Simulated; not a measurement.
Given:

```yaml
crystal:
  lattice:
    - [4.03890, 0.00000, 0.00000]
    - [2.01945, 3.49779, 0.00000]
    - [2.01945, -1.16593, 3.52614]
  atoms:
    - { symbol: P, position: [0.49239, 0.75380, 0.26141] }
    - { symbol: In, position: [0.00761, 0.99620, 0.98859] }
```

No spin polarisation.

Computed with PBE/PAW, no spin-orbit coupling, earlier PAW set. k-mesh 10×10×10 (Γ-centred); smearing 0.05 eV (Fermi–Dirac).

**Question.** Predict the valence-band top at Γ, in-plane stress and band gap.

**Answer.** The valence-band top at Γ (three highest levels, from the VBM) comes out as 0.00, 0.00, -0.52 eV, the mean in-plane stress (compression positive) is +6.1 GPa and the band gap comes out as 0.47 eV.

The cells carry an imposed strain or load. Whether these cells are dynamically stable was not tested. The cell was made from InP in the zinc blende structure (space group F-43m, No. 216) by this change: biaxial strain −4.16 %, plane normal [111], relaxed out of plane.
